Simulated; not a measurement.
Density of states of PbSe (Fm-3m) below the valence band maximum, PBEsol with spin-orbit coupling, rigid bands; cell volume 56.8 Å³.

```tsv
energy from edge (eV)	10⁻³ states/eV/cell
0.006	63.5
0.031	77.9
0.056	103
0.081	138
0.106	198
0.131	492
0.156	520
0.181	553
0.206	580
0.231	614
0.256	648
0.281	687
0.319	748
0.344	794
0.369	846
0.394	903
0.419	972
0.444	1050
0.469	1150
0.494	1270
0.519	1420
0.544	1650
0.569	2650
0.594	3360
```

### Question
What effective density of states at 300 K does this give (∫ g(E) exp(−E/k_BT) dE, both spins, divided by the cell's size)?

### Answer
3.9e19 cm⁻³, a density-of-states mass of 1.33 mₑ, valleys and band degeneracy included. This is far heavier than in real PbSe: semilocal functionals with spin-orbit coupling tend to invert the band order at L, which flattens the band edge and makes the density of states start almost as a step.

Geometry: cell and atoms relaxed with PBEsol.
